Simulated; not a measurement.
**A computed series for ScCuO2: response to strain**

The parent structure is ScCuO₂ (space group P6_3/mmc, No. 194).

```
CELL_PARAMETERS angstrom
      3.20284     0.00000     0.00000
     -1.60142     2.77374     0.00000
      0.00000     0.00000    11.28445
ATOMIC_POSITIONS crystal
  Sc 0.00000 0.00000 0.00000
  Sc 0.00000 0.00000 0.50000
  Cu 0.66667 0.33333 0.75000
  Cu 0.33333 0.66667 0.25000
  O  0.33333 0.66667 0.41053
  O  0.66667 0.33333 0.58947
  O  0.66667 0.33333 0.91053
  O  0.33333 0.66667 0.08947
```

Cartesian axes are those of the cell as printed.

Strains are applied to the cell and any free atomic positions relax.

Level of theory: PBEsol, no spin-orbit coupling.

Notes on the quantities. pressure: mean of the normal stresses, compression positive; energy relative to the base: free energy F.

```json
[
 {"change": "base", "pressure": "0.00 GPa", "energy relative to the base": "0 meV/atom", "width of the top valence band": "0.60 eV", "volume per atom": "12.53 Å³", "gap character": "direct at M"},
 {"change": "isotropic strain −3.20 %", "pressure": "18.88 GPa", "energy relative to the base": "…", "width of the top valence band": "0.69 eV", "volume per atom": "11.37 Å³", "gap character": "direct at M"},
 {"change": "isotropic strain −1.70 %", "pressure": "9.00 GPa", "energy relative to the base": "…", "width of the top valence band": "…", "volume per atom": "11.90 Å³", "gap character": "direct at M"},
 {"change": "isotropic strain +1.06 %", "pressure": "-4.63 GPa", "energy relative to the base": "+6.0 meV/atom", "width of the top valence band": "0.57 eV", "volume per atom": "12.93 Å³", "gap character": "direct at M"},
 {"change": "uniaxial strain ε_yy = −0.83 %", "pressure": "1.13 GPa", "energy relative to the base": "…", "width of the top valence band": "–", "volume per atom": "12.43 Å³", "gap character": "indirect, Y → S"}
]
```

Problem. Complete the table.

Solution. 
- isotropic strain −3.20 %, energy relative to the base: +63 meV/atom
- isotropic strain −1.70 %, energy relative to the base: +17 meV/atom
- isotropic strain −1.70 %, width of the top valence band: 0.65 eV
- uniaxial strain ε_yy = −0.83 %, energy relative to the base: +0.6 meV/atom

Stability against distortions was not tested. No Hubbard U is applied. The final runs are not spin-polarised. Labels are those of the standard path for the cell's own space group.
